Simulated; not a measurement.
# Hypothetical CsCl type InP: response to strain

Consider InP in the CsCl type structure (space group Pm-3m, No. 221; a = 3.449 Å; a hypothetical phase, not in the database extracts checked; relaxed with 0.1 eV smearing). Axes: x, y, z lie along the cube axes.

Strains are applied to the cell and any free atomic positions relax; under biaxial strain the out-of-plane vector relaxes too; under stress the whole cell relaxes.

Levels (PAW): PBE (420 eV, scalar-relativistic without spin-orbit coupling); PBEsol (420 eV, scalar-relativistic without spin-orbit coupling).

The base cell above is that of PBE; each level relaxes its own structures.

Notes on the quantities. energy relative to the base: free energy F. Under 2 GPa compression the cell distorts far beyond small strains: c shrinks to 3.03 Å and a grows to 3.68 Å with PBE (2.99 and 3.61 Å with PBEsol), so that row is not a linear elastic response of the cubic cell.

| case | energy relative to the base, PBE | energy relative to the base, PBEsol |
|---|---|---|
| biaxial strain +1.61 %, plane normal [001], relaxed out of plane | +0.2 meV/atom | ___ |
| biaxial strain +1.64 %, plane normal [111], relaxed out of plane | +1.7 meV/atom | ___ |
| uniaxial strain ε_yy = +2.37 % | +2.3 meV/atom | ___ |
| uniaxial strain ε_zz = −2.58 % | +3.1 meV/atom | +3.5 meV/atom |
| uniaxial stress, 0.5 GPa tension along z | +0.7 meV/atom | +0.5 meV/atom |
| uniaxial stress, 2 GPa compression along z | +1.5 meV/atom | +2.3 meV/atom |

**Question.** Some entries are withheld; estimate them.

**Answer.** 
- biaxial strain +1.61 %, plane normal [001], relaxed out of plane, energy relative to the base, PBEsol: +0.4 meV/atom
- biaxial strain +1.64 %, plane normal [111], relaxed out of plane, energy relative to the base, PBEsol: +2.2 meV/atom
- uniaxial strain ε_yy = +2.37 %, energy relative to the base, PBEsol: +2.7 meV/atom

The two levels differ by at most about 0.8 meV/atom. Near ties aside, they put the cases in the same order.

Stability under load was not tested beyond the relaxation. All final runs are without spin polarisation.
